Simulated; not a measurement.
## Short convergence ladders for a (110) slab of MgSe (cut from a parent of space group no. 216; 8 atoms in the cell)

```xyz
8
Lattice="5.9082 0.0000 0.0000 0.0000 4.1777 0.0000 0.0000 0.0000 20.2666" Properties=species:S:1:pos:R:3 pbc="T T T"
Mg     0.0000     1.0444     9.0889
Mg     2.9541     3.1333     7.0000
Mg     0.0000     1.0444    13.2666
Mg     2.9541     3.1333    11.1777
Se     1.4770     1.0444     7.0000
Se     4.4311     3.1333     9.0889
Se     1.4770     1.0444    11.1777
Se     4.4311     3.1333    13.2666
```

Base method: PBEsol, default PAW files made with PBE (plane waves).

Base settings: basis.ecutwfc = 420 eV; kpoints.mp_grid.grid = 3 5 1; hamiltonian.xc = pbesol; hamiltonian.pseudopotentials = {kind: paw} (the program's default PAW files); scf.occupations.method = fermi_dirac; scf.occupations.width = 0.05 eV.

The count of work is k-points × plane waves × bands × iterations; it is no time. Core times come from one kind of shared machine, to one figure; runs under 30 s give none.

**The k-point mesh**

Only quantities that move along the ladder and can be compared are tabulated.

| kpoints.mp_grid.grid | free energy less the last step's (meV/atom) | largest difference of a force vector from the last step's (eV/Å) | gap on the mesh (eV) | count of work / last | core time / last (rough) |
|---|---|---|---|---|---|
| 1 2 1 | 113.09 | 0.312 | 1.979 | 0.042 | – |
| 2 2 1 | 81.24 | 0.078 | 1.999 | 0.083 | – |
| 2 3 1 | 13.17 | 0.021 | 2.025 | 0.083 | – |
| 3 4 1 | 2.64 | 0.006 | 2.027 | 0.12 | – |
| 3 5 1 | 0.72 | 0.003 | 2.025 | 0.12 | – |
| 4 5 1 | 0.61 | 0.002 | 2.023 | 0.19 | – |
| 4 6 1 | 0.18 | 0.001 | 2.028 | 0.25 | – |
| 5 7 1 | 0.05 | 0.000 | 2.021 | 0.25 | – |
| 6 8 1 | 0.01 | 0.000 | 2.023 | 0.42 | 0.4 |
| 7 9 1 | 0.00 | 0.000 | 2.023 | 0.42 | 0.4 |
| 8 11 1 | 0.00 | 0.000 | 2.023 | 0.62 | 0.6 |
| 9 13 1 | 0.00 | 0.000 | 2.022 | 0.73 | 0.7 |
| 11 15 1 | 0.00 | 0.000 | 2.021 | 1.0 | 1 |

Coarsest kpoints.mp_grid.grid that holds the forces within 0.01 eV/Å of the last step, with all finer ones: 3 4 1, at 0.12 of the last step's count of work; the step before is off by 0.021 eV/Å.

Coarsest kpoints.mp_grid.grid that holds the free energy within 2 meV/atom of the last step, with all finer ones: 3 5 1, at 0.12 of the last step's count of work; the step before is off by 2.6 meV/atom.

The gap on the mesh jumps up and down from mesh to mesh; it is no smooth measure of convergence.

**The depth of the slab**

On the (110) slab of MgSe (cut from a parent of space group no. 216; 4 atoms in the cell), and deeper slabs.

Surface energy = (E_slab − N e_bulk)/2A, with e_bulk from the bulk crystal on its finest mesh (220 k-points); errors per atom of slab and bulk, whose meshes differ, grow with N.

The mesh stays at the base's, so the ladder's end is converged at best in this setting alone.

Only quantities that move along the ladder and can be compared are tabulated.

```csv
atoms,unrelaxed surface energy (J/m²),gap on the mesh (eV),count of work / last,core time / last (rough)
4,0.668,2.055,0.050,–
8,0.715,2.025,0.12,–
12,0.720,2.040,0.22,–
16,0.721,2.079,0.35,0.3
20,0.722,2.111,0.57,0.5
24,0.723,2.132,0.77,0.8
28,0.723,2.146,1.0,1
```

Smallest size that holds the unrelaxed surface energy within 0.05 J/m² of the last step, with all finer ones: 8, at 0.12 of the last step's count of work; the step before is off by 0.056 J/m².

State of the gap on the mesh at the end of the ladder: still drifting one way, by 0.036 eV over the last two steps, so the last step is no safe reference.

On the base run: the starting cell comes from a database of computed structures (which also holds hypothetical and non-ambient phases and stackings), without a prior relaxation at this level. The slab is cut from that crystal, and its faces are unrelaxed. Its lattice was rescaled by up to half a per cent. Spin polarisation is off, though cut faces can carry moments; a gap of a slab can lie between surface states. In the base run, forces exceed 1 eV/Å.

Keys are those of the program.
